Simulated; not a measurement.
Subject: the energy of one form of Tl over another. The value is E(A) − E(B), in meV per atom.

A: Tl (diamond, Fd-3m), 2 atoms in the cell; this is a structure built by hand that this text hasn't matched to a measured one, k-point mesh 14×14×14 on the run's own vectors.
```yaml
crystal:
  lattice:
    - [0.00000, 3.56581, 3.56581]
    - [3.56581, 0.00000, 3.56581]
    - [3.56581, 3.56581, 0.00000]
  atoms:
    - { symbol: Tl, position: [0.00000, 0.00000, 0.00000] }
    - { symbol: Tl, position: [0.25000, 0.25000, 0.25000] }
```

B: Tl (hcp, P6₃/mmc), 2 atoms in the cell, k-point mesh 24×24×12 on the run's own vectors.
```yaml
crystal:
  lattice:
    - [3.59051, 0.00000, 0.00000]
    - [-1.79526, 3.10947, 0.00000]
    - [0.00000, 0.00000, 5.63764]
  atoms:
    - { symbol: Tl, position: [0.33333, 0.66667, 0.75000] }
    - { symbol: Tl, position: [0.66667, 0.33333, 0.25000] }
```

All numbers come from an electronic-structure code, plane waves with PAW, the program's default PAW set, cutoff 420 eV, 500 eV for r2SCAN. The structures are at rest with PBE; other levels are single points on them. Neutral cells; Fermi-Dirac smearing of at most 0.10 eV in the solids, energies taken to zero width. The lattices are those relaxed with PBE, so at other levels the solids can be strained, which adds to the spread. A dispersion term (D3(BJ), or D4 for r2SCAN) was computed beside these levels and is taken off wherever the name lacks it. Nuclei at rest; no vibrational terms. Spin-orbit coupling is left out. No phonons were computed, so the higher form may be unstable once its symmetry is let go.

**Question.** What value does r2SCAN give?

**Answer.** 404 meV/atom for A less B, so Tl (hcp, P6₃/mmc) (B) lies lower.

**Question.** List the value at the remaining levels and say how far they part.

**Answer.** 
| Functional | value (meV/atom) | less r2SCAN |
|---|---|---|
| PBE | 375 | -29 |

The levels shown span 29 meV/atom, from PBE (375) to r2SCAN (404).
